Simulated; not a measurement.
A structure of (LaScO3)4/(KNbO3)4 cubic perovskite (001) superlattice on LaScO3 (LaScO3 and KNbO3 held in this type, which need not be the stable form; untilted, as the cell's symmetry holds it, where a distortion can lie lower) off equilibrium:

```yaml
crystal:
  lattice:
    - [4.07074, 0.00000, 0.00000]
    - [0.00000, 4.07074, 0.00000]
    - [0.00000, 0.00000, 32.43023]
  atoms:
    - { symbol: La, position: [0.00000, 0.00000, 0.00000] }
    - { symbol: O, position: [0.50000, 0.50000, 0.00000] }
    - { symbol: Sc, position: [0.50000, 0.50000, 0.06276] }
    - { symbol: O, position: [0.50000, 0.00000, 0.06276] }
    - { symbol: O, position: [0.00000, 0.50000, 0.06276] }
    - { symbol: La, position: [0.00000, 0.00000, 0.12552] }
    - { symbol: O, position: [0.50000, 0.50000, 0.12552] }
    - { symbol: Sc, position: [0.50000, 0.50000, 0.18828] }
    - { symbol: O, position: [0.50000, 0.00000, 0.18828] }
    - { symbol: O, position: [0.00000, 0.50000, 0.18828] }
    - { symbol: La, position: [0.00000, 0.00000, 0.25105] }
    - { symbol: O, position: [0.50000, 0.50000, 0.25105] }
    - { symbol: Sc, position: [0.50000, 0.50000, 0.31381] }
    - { symbol: O, position: [0.50000, 0.00000, 0.31381] }
    - { symbol: O, position: [0.00000, 0.50000, 0.31381] }
    - { symbol: La, position: [0.00000, 0.00000, 0.37657] }
    - { symbol: O, position: [0.50000, 0.50000, 0.37657] }
    - { symbol: Sc, position: [0.50000, 0.50000, 0.43933] }
    - { symbol: O, position: [0.50000, 0.00000, 0.43933] }
    - { symbol: O, position: [0.00000, 0.50000, 0.43933] }
    - { symbol: K, position: [0.00000, 0.00000, 0.50183] }
    - { symbol: O, position: [0.50000, 0.50000, 0.50183] }
    - { symbol: Nb, position: [0.50000, 0.50000, 0.56407] }
    - { symbol: O, position: [0.50000, 0.00000, 0.56407] }
    - { symbol: O, position: [0.00000, 0.50000, 0.56407] }
    - { symbol: K, position: [0.00000, 0.00000, 0.62631] }
    - { symbol: O, position: [0.50000, 0.50000, 0.62631] }
    - { symbol: Nb, position: [0.50000, 0.50000, 0.68855] }
    - { symbol: O, position: [0.50000, 0.00000, 0.68855] }
    - { symbol: O, position: [0.00000, 0.50000, 0.68855] }
    - { symbol: K, position: [0.00000, 0.00000, 0.75078] }
    - { symbol: O, position: [0.50000, 0.50000, 0.75078] }
    - { symbol: Nb, position: [0.50000, 0.50000, 0.81302] }
    - { symbol: O, position: [0.50000, 0.00000, 0.81302] }
    - { symbol: O, position: [0.00000, 0.50000, 0.81302] }
    - { symbol: K, position: [0.00000, 0.00000, 0.87526] }
    - { symbol: O, position: [0.50000, 0.50000, 0.87526] }
    - { symbol: Nb, position: [0.50000, 0.50000, 0.93750] }
    - { symbol: O, position: [0.50000, 0.00000, 0.93750] }
    - { symbol: O, position: [0.00000, 0.50000, 0.93750] }
```

Method: PBE (plane waves to 420 eV, PAW). No spin–orbit coupling; the runs are not spin-polarised. Its k-point mesh 9×9×1, Fermi–Dirac width 0.05 eV.

**Question.** What forces act on the atoms (eV/Å, in the order given), and what is the pressure?

**Answer.** 
```csv
atom,Fx,Fy,Fz
La1,0.000,0.000,0.407
O2,0.000,0.000,-1.126
Sc3,0.000,0.000,1.206
O4,0.000,0.000,-0.560
O5,0.000,0.000,-0.560
La6,0.000,0.000,0.985
O7,0.000,0.000,-0.867
Sc8,0.000,0.000,0.896
O9,0.000,0.000,-0.545
O10,0.000,0.000,-0.545
La11,0.000,0.000,1.010
O12,0.000,0.000,-0.799
Sc13,0.000,0.000,0.851
O14,0.000,0.000,-0.557
O15,0.000,0.000,-0.557
La16,0.000,0.000,1.203
O17,0.000,0.000,-0.694
Sc18,0.000,0.000,1.191
O19,0.000,0.000,-1.542
O20,0.000,0.000,-1.542
K21,0.000,0.000,-0.188
O22,0.000,0.000,3.021
Nb23,0.000,0.000,-2.390
O24,0.000,0.000,0.323
O25,0.000,0.000,0.323
K26,0.000,0.000,-0.164
O27,0.000,0.000,1.336
Nb28,0.000,0.000,-1.514
O29,0.000,0.000,0.266
O30,0.000,0.000,0.266
K31,0.000,0.000,-0.203
O32,0.000,0.000,1.182
Nb33,0.000,0.000,-1.799
O34,0.000,0.000,0.359
O35,0.000,0.000,0.359
K36,0.000,0.000,-0.503
O37,0.000,0.000,1.453
Nb38,0.000,0.000,-2.999
O39,0.000,0.000,1.509
O40,0.000,0.000,1.509
```

Pressure: -1.09 GPa.
